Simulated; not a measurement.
## Ti$_{2}$CS (space group P6_3/mmc, No. 194)

```
CELL_PARAMETERS angstrom
      3.16555     0.00000     0.00000
     -1.58277     2.74145     0.00000
      0.00000     0.00000    11.14387
ATOMIC_POSITIONS crystal
  Ti 0.33333 0.66667 0.40028
  Ti 0.66667 0.33333 0.59972
  Ti 0.66667 0.33333 0.90028
  Ti 0.33333 0.66667 0.09972
  C  0.00000 0.00000 0.50000
  C  0.00000 0.00000 0.00000
  S  0.66667 0.33333 0.25000
  S  0.33333 0.66667 0.75000
```

Computed with PBEsol, without spin-orbit coupling. k-mesh 17×17×5 (Γ-centred); smearing 0.05 eV (Fermi–Dirac).

```yaml
volume_per_atom: 12.09 Å³
density: 4.80 g/cm³
band_gap: zero
total_energy: -1521.236 eV/atom (σ→0; compares only within this code and set-up)
```

No phonon test of stability was made. The final runs are not spin-polarised. Ti2CS is a metal here: its highest filled and lowest empty bands, by count, overlap by 0.95 eV.
